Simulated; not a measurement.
DFT, LDA, plane waves, the program's default PAW files, spin-polarised: Rb2LiRuCl6 (from the phase in space group 164, mp-1206553) (LiCl6Rb2Ru), 10 atoms, spin-polarised from a ferromagnetic start (2 μB on Ru). Basis and mesh were picked for this test and aren't claimed converged.

```
Quantity                                                           Result
---------------------------------------  --------------------------------
cell                                     7.11, 7.11, 6.05 Å; 90, 90, 120°
task                                                         single point
k mesh                                                              4×4×4
hamiltonian.xc                                                        lda
kind of files                                                         paw
scf.occupations.method                                        fermi_dirac
scf.occupations.width                                             0.05 eV
output.forces                                                        true
magnetization.spin_polarized                                         true
binding of workers (--pin)                                            off
k-point pools (--kpoint-pools)                                          1
memory maximum (--max-ram)                                           8GiB
accuracy                                                 medium (default)
basis.precision                                            auto (default)
basis.xc_grid                                                 1 (default)
scf.eigensolver.kind                                       auto (default)
scf.mixing.algorithm                                       auto (default)
scf.mixing.preconditioner                                  auto (default)
scf.convergence.dr2_threshold                             1e-07 (default)
scf.lower_state_search                                    light (default)
k-points after symmetry (for each spin)                                13
bands at the start                                                     51
electrons                                                              79
plane waves at Γ                                                     5175
cutoff (eV)                                                           420
FFT grid                                                         48×48×45
symmetry operations                                                    12
```

One run each. The counts of a restarted run leave out the earlier run.

All on 4 threads. Base settings, kept where nothing else is said: earlier_run = none (default) (scf.initial_density.chi_scale, scf.initial_density.normalization, checkpoint.read, checkpoint.density_extrapolation, kpoints.initial_grid not set). The settings tried:
- checkpoint.read = first.ck, earlier_run = first_atom_moved_ang=0 orbitals_saved=false kpoints.mp_grid.grid=2×2×2
- checkpoint.read = first.ck, earlier_run = first_atom_moved_ang=0.03 orbitals_saved=false
- checkpoint.read = first.ck, earlier_run = first_atom_moved_ang=0.03 orbitals_saved=true, checkpoint.density_extrapolation = none
- checkpoint.read = first.ck, earlier_run = first_atom_moved_ang=0 orbitals_saved=false hamiltonian.xc=pbe
- scf.initial_density.chi_scale = 0, scf.initial_density.normalization = cell
- scf.initial_density.chi_scale = 0.1
- checkpoint.read = first.ck, earlier_run = first_atom_moved_ang=0.1 orbitals_saved=false, checkpoint.density_extrapolation = none
- checkpoint.read = first.ck, earlier_run = first_atom_moved_ang=0 orbitals_saved=true scf.convergence.dr2_threshold=0.001
- the base settings
- checkpoint.read = first.ck, earlier_run = first_atom_moved_ang=0.1 orbitals_saved=false
- checkpoint.read = first.ck, earlier_run = first_atom_moved_ang=0.3 orbitals_saved=false
- checkpoint.read = first.ck, earlier_run = first_atom_moved_ang=0.1 orbitals_saved=false, checkpoint.density_extrapolation = follow_atoms
- kpoints.initial_grid = auto
- checkpoint.read = first.ck, earlier_run = first_atom_moved_ang=0 orbitals_saved=false scf.convergence.dr2_threshold=0.001

Predict which of these converge in the fewest SCF iterations.

Fewest SCF iterations, with those close behind: checkpoint.read = first.ck, earlier_run = first_atom_moved_ang=0.03 orbitals_saved=false (3); checkpoint.read = first.ck, earlier_run = first_atom_moved_ang=0.1 orbitals_saved=false (6); checkpoint.read = first.ck, earlier_run = first_atom_moved_ang=0.03 orbitals_saved=true, checkpoint.density_extrapolation = none (6); checkpoint.read = first.ck, earlier_run = first_atom_moved_ang=0.1 orbitals_saved=false, checkpoint.density_extrapolation = follow_atoms (6). Most among those that reach the base run's result: kpoints.initial_grid = auto (20). All converged. In the base run the program took: scf.mixing.algorithm MSR1, scf.eigensolver.kind band_cg, --slots 4.

```
setting                                                                                                                                   SCF iterations  applications of H to a band                               end
----------------------------------------------------------------------------------------------------------------------------------------  --------------  ---------------------------  --------------------------------
checkpoint.read = first.ck, earlier_run = first_atom_moved_ang=0.03 orbitals_saved=false                                                               3                        17165  converged, no check of stability
checkpoint.read = first.ck, earlier_run = first_atom_moved_ang=0.1 orbitals_saved=false                                                                6                        22776                         converged
checkpoint.read = first.ck, earlier_run = first_atom_moved_ang=0.03 orbitals_saved=true, checkpoint.density_extrapolation = none                       6                        15286                         converged
checkpoint.read = first.ck, earlier_run = first_atom_moved_ang=0.1 orbitals_saved=false, checkpoint.density_extrapolation = follow_atoms               6                        22776                         converged
checkpoint.read = first.ck, earlier_run = first_atom_moved_ang=0 orbitals_saved=false scf.convergence.dr2_threshold=0.001                              7                        23712                         converged
checkpoint.read = first.ck, earlier_run = first_atom_moved_ang=0 orbitals_saved=true scf.convergence.dr2_threshold=0.001                               7                        17401                         converged
checkpoint.read = first.ck, earlier_run = first_atom_moved_ang=0 orbitals_saved=false kpoints.mp_grid.grid=2×2×2                                       7                        23534                         converged
checkpoint.read = first.ck, earlier_run = first_atom_moved_ang=0.1 orbitals_saved=false, checkpoint.density_extrapolation = none                       8                        24627                         converged
checkpoint.read = first.ck, earlier_run = first_atom_moved_ang=0.3 orbitals_saved=false                                                                9                        32673                         converged
checkpoint.read = first.ck, earlier_run = first_atom_moved_ang=0 orbitals_saved=false hamiltonian.xc=pbe                                              10                        30159                         converged
scf.initial_density.chi_scale = 0, scf.initial_density.normalization = cell                                                                           11                        30069                         converged
the base settings                                                                                                                                     13                        33880                         converged
scf.initial_density.chi_scale = 0.1                                                                                                                   13                        33880                         converged
kpoints.initial_grid = auto                                                                                                                           20                        34689                         converged
```

Keys are those of the program.
